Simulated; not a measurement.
# CsPbBr3, response to strain

Take CsPbBr$_{3}$ in the cubic perovskite structure (space group Pm-3m, No. 221) as the base.

```yaml
crystal:
  lattice:
    - [5.87207, 0.00000, 0.00000]
    - [0.00000, 5.87207, 0.00000]
    - [0.00000, 0.00000, 5.87207]
  atoms:
    - { symbol: Cs, position: [0.00000, 0.00000, 0.00000] }
    - { symbol: Pb, position: [0.50000, 0.50000, 0.50000] }
    - { symbol: Br, position: [0.50000, 0.00000, 0.50000] }
    - { symbol: Br, position: [0.00000, 0.50000, 0.50000] }
    - { symbol: Br, position: [0.50000, 0.50000, 0.00000] }
```

Cartesian axes are those of the cell as printed.

Strains are applied to the cell and any free atomic positions relax.

Calculations: PBEsol, PAW, 420 eV (spin-orbit coupling left out).

Notes on the quantities. pressure: mean of the normal stresses, compression positive.

```
change                          pressure  band gap  volume per atom
------------------------------  --------  --------  ---------------
base                            0.00 GPa   1.43 eV         40.50 Å³
uniaxial strain ε_zz = −3.00 %  0.76 GPa   1.21 eV         39.28 Å³
uniaxial strain ε_zz = −2.40 %  0.59 GPa   1.26 eV         39.52 Å³
uniaxial strain ε_zz = −1.80 %  0.43 GPa   1.30 eV         39.77 Å³
uniaxial strain ε_zz = −1.20 %  0.28 GPa   1.35 eV         40.01 Å³
uniaxial strain ε_zz = −0.60 %  0.13 GPa   1.39 eV         40.25 Å³
```

With Pb present, leaving out spin-orbit coupling can change the band edges. Stability against distortions was not tested. Many cubic perovskites are stable only at high temperature; tilts and polar distortions were not tested. This is not the structure that CsPbBr3 has at room temperature and ambient pressure.
